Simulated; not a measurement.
# Fermi-surface data of TaN (Fm-3m)

Consider the following.

```
CELL_PARAMETERS angstrom
      0.00000     2.18763     2.18763
      2.18763     0.00000     2.18763
      2.18763     2.18763     0.00000
ATOMIC_POSITIONS crystal
  Ta 0.50000 0.50000 0.50000
  N  0.00000 0.00000 0.00000
```

Level of theory: r2SCAN, rigid bands (plane waves, PAW, scalar-relativistic). Condition of this run: functional r2SCAN on the same cell. How the cell was made: cell and atoms relaxed with PBEsol.

| Quantity | Result |
|---|---|
| density of states at the Fermi level | 0.757 states/(eV·cell), both spins |
| bare Sommerfeld coefficient | 0.89 mJ/(mol of atoms·K²) |
| Drude plasma energy | 11.1 eV |
| root-mean-square Fermi velocity | 1.1e6 m/s |
| resistivity times τ | 4.0 ×10⁻²² Ω·m·s |

A metal at this level (no band gap); rigid bands, thermally averaged at 300 K, both spins. Spin-orbit coupling is left out, which matters with elements this heavy. τ is one relaxation time for all states.

TaN (Fm-3m) is not the form stable at room temperature and pressure; it is a metastable, high-pressure, high- or low-temperature or hypothetical form.
